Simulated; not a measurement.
## SiO2, response to strain

Consider SiO2 in the rutile structure (space group P4_2/mnm, No. 136; a = 4.1945 Å, c = 2.6785 Å). Axes: x, y, z lie along a, b, c of the conventional cell.

Strains are applied to the cell and any free atomic positions relax.

All numbers come from plane-wave PAW DFT at the PBEsol level (unnamed code 420 eV), no spin-orbit coupling.

Candidates:
(a) uniaxial strain ε_xx = +1.20 %
(b) uniaxial strain ε_xx = +0.60 %
(c) uniaxial strain ε_xx = +1.80 %
(d) uniaxial strain ε_xx = +3.00 %

Notes on the quantities. energy relative to the base: free energy F.

Task: Order them by energy relative to the base, lowest first.

Result: (b) uniaxial strain ε_xx = +0.60 % (+0.4 meV/atom), (a) uniaxial strain ε_xx = +1.20 % (+1.4 meV/atom), (c) uniaxial strain ε_xx = +1.80 % (+3.2 meV/atom), (d) uniaxial strain ε_xx = +3.00 % (+8.7 meV/atom)

Stability against distortions was not tested.
